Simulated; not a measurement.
## Several settings converged on CsCl (rock-salt form, Fm-3m, not the caesium-chloride structure that is stable at room temperature; 2 atoms in the cell)

```
CELL_PARAMETERS angstrom
      0.00000     3.49603     3.49603
      3.49603     0.00000     3.49603
      3.49603     3.49603     0.00000
ATOMIC_POSITIONS crystal
  Cs 0.00000 0.00000 0.00000
  Cl 0.50000 0.50000 0.50000
```

Base method: LDA (PW92), default PAW files made with PBE (plane waves).

Base settings: basis.ecutwfc = 30.9 Ry; kpoints.mp_grid.grid = 6 6 6; hamiltonian.xc = lda; hamiltonian.pseudopotentials = {kind: paw} (the program's default PAW files); scf.occupations.method = fixed.

The count of work is k-points × plane waves × bands × iterations; it is no time. 

**The force threshold of a relaxation**

On CsCl (I4mm, 2 atoms in the cell): one atom moved by 0.15 angstrom.

In this ladder: relax = atoms. At 0.2 eV/Å the force at the start already passes, so that row holds the displaced structure as it was set, with no atom moved.

The mesh stays at the base's, so the ladder's end is converged at best in this setting alone.

Only quantities that move along the ladder and can be compared are tabulated.

```tsv
relax.f_tol	free energy less the last step's (meV/atom)	largest force left (eV/Å)	relaxation steps
0.2 eV/Å	4.17	0.1160	2
0.1 eV/Å	2.26	0.0831	2
0.05 eV/Å	0.04	0.0103	3
0.03 eV/Å	0.04	0.0103	3
0.02 eV/Å	0.04	0.0102	4
0.01 eV/Å	0.00	0.0006	4
0.005 eV/Å	0.00	0.0006	4
0.002 eV/Å	0.00	0.0006	4
0.001 eV/Å	0.00	0.0006	5
```

Coarsest relax.f_tol that holds the free energy within 0.05 meV/atom of the last step, with all finer ones: 0.05 eV/Å; the step before is off by 2.3 meV/atom.

Coarsest relax.f_tol that holds the largest force left within 0.02 eV/Å of the last step, with all finer ones: 0.05 eV/Å; the step before is off by 0.083 eV/Å.

**The size of a vacancy's supercell**

On CsCl (Fm-3m, 4 atoms in the cell), and larger cells.

In this ladder: scf.occupations.method = fermi_dirac; scf.occupations.width = 0.0037 Ry.

Steps: 2 x 1 x 1 supercell, one Cl atom taken out, nothing relaxed; 2 x 2 x 1 supercell, one Cl atom taken out, nothing relaxed; and so on, with the mesh thinned in proportion. The cells are neutral, so the vacancy holds one unpaired electron (an F centre), but no starting moments were set: the ladder shows the effect of size, not the energy of the spin-polarised ground state.

Only quantities that move along the ladder and can be compared are tabulated.

```tsv
atoms	energy of the cell with the vacancy less the whole one (holds the removed atom on the program's zero: only its change counts) (eV)	count of work / last
4	1048.144	0.025
8	1048.214	0.10
16	1048.321	0.10
24	1048.335	0.53
36	1048.339	0.89
54	1048.339	1.0
```

Smallest size that holds the energy of the cell with the vacancy less the whole one (holds the removed atom on the program's zero: only its change counts) within 0.05 eV of the last step, with all finer ones: 16, at 0.10 of the last step's count of work; the step before is off by 0.13 eV.

On the base run: the starting cell comes from a database of computed structures (which also holds hypothetical and non-ambient phases and stackings), without a prior relaxation at this level. Its lattice was rescaled by up to half a per cent.

Keys are those of the program.
